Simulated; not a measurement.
# What biaxial strain −4.66 %, plane normal [001], relaxed out of plane does to InP

Consider InP in the zinc blende structure (space group F-43m, No. 216; a = 5.9594 Å). Axes: x, y, z lie along the cube axes.

Now apply this change: biaxial strain −4.66 %, plane normal [001], relaxed out of plane (Cartesian); in-plane vectors clamped, the third vector and the atoms free.

Method: plane-wave PAW DFT at the PBE level (unnamed code 420 eV), no spin-orbit coupling. k-mesh 10×10×10 (Γ-centred); smearing 0.05 eV (Fermi–Dirac).

| quantity | base | changed | shift |
|---|---|---|---|
| space group | F-43m (No. 216) | I-4m2 (No. 119) | – |
| shortest interatomic distance | 258.0 pm | 254.4 pm | -3.6 pm |
| energy relative to the base (free energy F) | 0 meV/atom | +33 meV/atom | +33 meV/atom |
| pressure (mean of the normal stresses, compression positive) | 0.00 GPa | 3.03 GPa | +3.03 GPa |
| band gap | 0.44 eV | 0.49 eV | +0.044 eV |
| gap character | direct at Γ | direct at Γ | – |
| electron mass | 0.037 mₑ (at Γ) | 0.067 mₑ out of plane, 0.043 mₑ in plane (at Γ) | – |
| valence-band top at Γ (three highest levels, from the VBM) | 0.00, 0.00, 0.00 eV | 0.00, 0.00, -0.52 eV | – |
| valley order (the lowest conduction-band minima on the path, energy above the VBM, named in the base's zone) | Γ 0.44 eV; L along ⟨111⟩ 1.38 eV; X along ⟨100⟩ 1.85 eV | Γ 0.49 eV; L along [111] 1.19 eV; X along [010] 1.44 eV; X along [001] 1.99 eV | – |
| out-of-plane strain | – | +4.79 % | – |
| ratio −ε⊥/ε∥ | – | 1.03 | – |
| mean in-plane stress (compression positive) | – | +4.6 GPa | – |

Final structure (turned so that z lies along the plane normal):

```
CELL_PARAMETERS angstrom
      4.01754     0.00000     0.00000
      0.00000     4.01754     0.00000
      2.00877    -2.00877     3.12226
ATOMIC_POSITIONS crystal
  P  0.75000 0.75000 0.50000
  In 0.00000 0.00000 0.00000
```

Cost of the whole job for the changed cell (relaxation, final SCF and bands): roughly 40 core-seconds.

Effective masses come from finite differences of ±0.01 Å⁻¹. Stability against distortions was not tested. k-point labels follow each cell's own Brillouin zone.
